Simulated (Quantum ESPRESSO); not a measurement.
Quantum ESPRESSO run on HfSiO4 (I4_1/amd, 12 atoms in the cell): self-consistent single point.

Method of the run: LDA (PZ), GBRV 1.5 ultrasoft (LDA) pseudopotentials (plane waves; Quantum ESPRESSO).

```xyz
12
Lattice="3.2767 -3.2767 2.9822 3.2767 3.2767 2.9822 -3.2767 -3.2767 2.9822" Properties=species:S:1:pos:R:3 pbc="T T T"
Hf     0.0000     0.0000     0.0000
Hf    -3.2767     0.0000     1.4911
Si     0.0000     3.2767     1.4911
Si     0.0000     0.0000     2.9822
O     -2.0636     3.2767    -1.0784
O      0.0000     4.4898     0.4127
O     -1.2131     0.0000     1.9039
O      0.0000     2.0636     0.4127
O     -1.2131     3.2767     2.5695
O      0.0000     1.2131     4.0606
O      1.2131     3.2767     2.5695
O     -3.2767     2.0636     1.0784
```

Reference input (self-consistent single point, DFT, LDA (PZ), plane waves, GBRV 1.5 ultrasoft (LDA) pseudopotentials): ecutwfc = 40 Ry; ecutrho = 320 Ry; occupations = fixed; potentials = {Hf: hf_lda_v1.uspp.F.UPF, Si: si_lda_v1.uspp.F.UPF, O: o_lda_v1.2.uspp.F.UPF}; K_POINTS = automatic 3 3 3 0 0 0; nbnd = 46; conv_thr = 1e-10 Ry. This run's input differs from it in these lines:

```diff
@@ -15,4 +15,4 @@
    ntyp = 3,
-   ecutwfc = 40,
-   ecutrho = 320,
+   ecutwfc = 16,
+   ecutrho = 128,
    occupations = 'fixed',
```

Log, with long lists cut:

```
     Self-consistent Calculation

     iteration #  1     ecut=    16.00 Ry     beta= 0.70

---- Real-time Memory Report at c_bands before calling an iterative solver
           178 MiB given to the printing process from OS
            36 MiB allocation reported by mallinfo(arena+hblkhd)
------------------

     negative rho (up, down):  2.135E-01 0.000E+00

     total energy              =    -590.65100095 Ry
     estimated scf accuracy    <       1.79046064 Ry

     iteration #  2     ecut=    16.00 Ry     beta= 0.70

---- Real-time Memory Report at c_bands before calling an iterative solver
   [... lines left out ...]
           221 MiB given to the printing process from OS
            79 MiB allocation reported by mallinfo(arena+hblkhd)
------------------

     negative rho (up, down):  2.209E-01 0.000E+00

     total energy              =    -590.84528335 Ry
     estimated scf accuracy    <          1.3E-10 Ry

     iteration # 11     ecut=    16.00 Ry     beta= 0.70

---- Real-time Memory Report at c_bands before calling an iterative solver
           222 MiB given to the printing process from OS
            79 MiB allocation reported by mallinfo(arena+hblkhd)
------------------

     negative rho (up, down):  2.209E-01 0.000E+00
     End of self-consistent calculation

     highest occupied, lowest unoccupied level (ev):     8.1670   13.6209

!    total energy              =    -590.84528335 Ry
     estimated scf accuracy    <          9.0E-11 Ry

     convergence has been achieved in  11 iterations

     negative rho (up, down):  2.209E-01 0.000E+00

     Forces acting on atoms (cartesian axes, Ry/au):

     atom    1 type  1   force =     0.00000000   -0.00000000    0.00000000
     atom    2 type  1   force =    -0.00000000    0.00000000   -0.00000000
     atom    3 type  2   force =     0.00000000    0.00000000   -0.00000000
     atom    4 type  2   force =     0.00000000   -0.00000000   -0.00000000
     atom    5 type  3   force =     0.04361817    0.00000000   -0.05834917
     atom    6 type  3   force =     0.00000000    0.04361817   -0.05834917
   [... lines left out ...]
     Total force =     0.206052     Total SCF correction =     0.000011
   [... lines left out ...]

     negative rho (up, down):  2.209E-01 0.000E+00
          total   stress  (Ry/bohr**3)                   (kbar)     P=    -2697.03
  -0.01839033  -0.00000000  -0.00000000        -2705.31       -0.00       -0.00
  -0.00000000  -0.01839033   0.00000000           -0.00    -2705.31        0.00
  -0.00000000   0.00000000  -0.01822153           -0.00        0.00    -2680.48

   JOB DONE.
```

The run converged in 11 iterations. Against the reference run the free energy goes up by 6.38 eV/atom, the pressure goes from -4.80 to -269.7 GPa, the largest force goes from 0.181 to 1.873 eV/Å and the gap on the mesh goes from 5.429 to 5.454 eV.

The starting cell comes from a database of computed structures (which also holds hypothetical and non-ambient phases and stackings), without a prior relaxation at this level. Spin-orbit coupling is off. The forces above 1 eV/Å come from the lowered cutoff, not from the geometry, whose largest force at the reference cutoff is 0.181 eV/Å. The pressure likewise carries the error of an incomplete plane-wave basis.
